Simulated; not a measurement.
```xyz
7
Lattice="3.2855 0.0000 0.0000 -1.6427 2.8453 0.0000 0.0000 0.0000 31.9400" Properties=species:S:1:pos:R:3 pbc="T T T"
Se     1.6427     0.9484     9.3354
W      0.0000     1.8969    11.0089
Se     1.6427     0.9484    12.8068
Zr     0.0000     0.0000    15.1311
Zr     1.6427     0.9484    17.5412
Zr     0.0000     0.0000    20.1225
Zr     1.6427     0.9484    22.4942
```

Levels used, each named beside its values: PBE+D3(BJ) (plane waves to 420 eV, PAW); PBE (plane waves to 420 eV, PAW); r2SCAN (plane waves to 500 eV, PAW). Geometries and values that name no level are of the first. No spin–orbit coupling; with elements this heavy it can move edges by tenths of an eV. Its k-point mesh 15×15×1, Fermi–Dirac width 0.05 eV. A dipole correction is on.

### Question
Name the layers and their stacking, and give its binding and band alignment.

### Answer
Zr-slab (1×1) on WSe2 (1×1), started at antiparallel, shifted by (1/3,2/3) (WSe2 trigonal-prismatic (1H); facing atoms over hollows or bridges; layers strained to one cell); the local minimum reached from a spacing of 2.9 Å, and another start can end elsewhere.
step of the vacuum level across the stack (top less bottom): +0.01 eV
in-plane strain of Zr-slab against the same thin slab relaxed alone: +4.3 %
interaction energy of the frozen layers: -104.2 meV/Å²
interaction energy without the D3 term at this geometry: -42.8 meV/Å²
interaction energy at r2SCAN, without a dispersion term, at this geometry: -57.1 meV/Å²
spacing and interaction energy when relaxed at plain PBE: 2.4 Å and -44.6 meV/Å²
work functions of the lower and upper faces: 4.13 and 4.13 eV
estimate of the barrier from a rigid shift of the sheet's edges: withheld, since binding this strong or this close can mix the sheet's bands with the metal's
work function of the free Zr-slab face: 4.13 eV
electron barrier by the Schottky–Mott rule, from the layers frozen as in the stack: 0.62 eV
